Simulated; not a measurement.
The reference is MoS₂ in the 3R-MoS2 type structure (space group R3m, No. 160; layered, stacked along the Cartesian z axis).

```
MoS2
1.0
    1.57661     0.91026     5.99789
   -1.57661     0.91026     5.99789
    0.00000    -1.82051     5.99789
Mo S
1 2
Direct
  0.00002   0.00002   0.00002
  0.75353   0.75353   0.75353
  0.57975   0.57975   0.57975
```

Cartesian axes are those of the cell as printed.

All numbers come from an electronic-structure code, PBE-D3(BJ), PAW, cutoff 420 eV, scalar-relativistic without spin-orbit coupling, earlier PAW set.

For the base:

| Item | Value |
|---|---|
| Band gap | 0.77 eV |
| Gap character | indirect, T → Γ–S₀ (56 % along) |

Perturbation: biaxial strain +2.28 %, plane normal [001], relaxed out of plane (Cartesian); in-plane vectors clamped, the third vector and the atoms free.

**Question.** Predict the new energy relative to the base, band gap, in-plane stress and gap character.

**Answer.** The energy rises by 15 meV/atom; the band gap drops by 0.25 eV (0.77 eV → 0.52 eV); the mean in-plane stress (compression positive) amounts to -6.0 GPa; the gap character changes from indirect, T → Γ–S₀ (56 % along) to indirect, T → a point on the line parallel to the stacking axis through K, the corner of the layers' hexagonal Brillouin zone.

Whether these cells are dynamically stable was not tested.
